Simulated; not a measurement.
# CH3 on the 1x1 (111) surface of fcc Al, one in a 2x2 cell, started at the site 'bridge Al-Al (span 2.9 Å)'

Computed with r2SCAN, at the PBE geometry (plane waves to 500 eV, PAW).

Slab: 20 atoms, 7.0 Å thick at the start under the adsorbate (thin: gaps and levels are the slab's own); k 6x6x1, smearing 0.1 eV, dipole-corrected; single point; no symmetry held, on the structure that PBE left; spin-polarised, no spin-orbit, no U, no dispersion correction. The starting moment vanished. The program's check for a lower electronic state was not made. At the end it is bonded to Al. In PBE it is, or lies within 0.03 eV of, the lowest of the starts that converged; the order may differ at this level.

```
Property                                                                                                                                          Value
--------------------------------------------------------------------------------------  ---------------------------------------------------------------
adsorption energy against CH4(g) − ½ H2(g) at the same level                                                                                    0.61 eV
work function of the top face                                                                                                                   4.37 eV
change of the work function                                                                                                                     0.29 eV
change of the step from the bottom to the top vacuum level, against the clean slab                                                              0.37 eV
height of the binding atom over the mean of the host atoms within 0.3 Å of the top one                                                          2.014 Å
magnetic moment of the cell                                                                                                                     0.00 μB
nearest host atoms of the binding atom                                                                         Al at 2.01 Å, Al at 3.88 Å, Al at 3.88 Å
note                                                                                    in the relaxation the adsorbate left its starting site by 1.4 Å
cost                                                                                                                            roughly 11 core-minutes
```

A negative adsorption energy means that the adsorbate is more stable on the surface than in its reference.
